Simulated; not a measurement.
Base system: Cs in the bcc (W type) structure (space group Im-3m, No. 229; a = 6.007 Å; relaxed with 0.1 eV smearing).

Calculations: PBEsol, no SOC.

For the base:

```
Item       Result
--------  -------
Pressure  0.0 GPa
```

One thing is altered: an isotropic linear strain of +1.00 %, atoms relaxed at fixed cell.

**Question.** What does the calculation give for the energy relative to the base after the change?

**Answer.** The energy increases by 0.6 meV/atom.

**Question.** Predict the new pressure.

**Answer.** The pressure falls from 0.00 GPa to -0.06 GPa: the stretched cell is under tension, which is small because caesium is very soft.

Whether these cells are dynamically stable was not tested. The final runs are not spin-polarised.
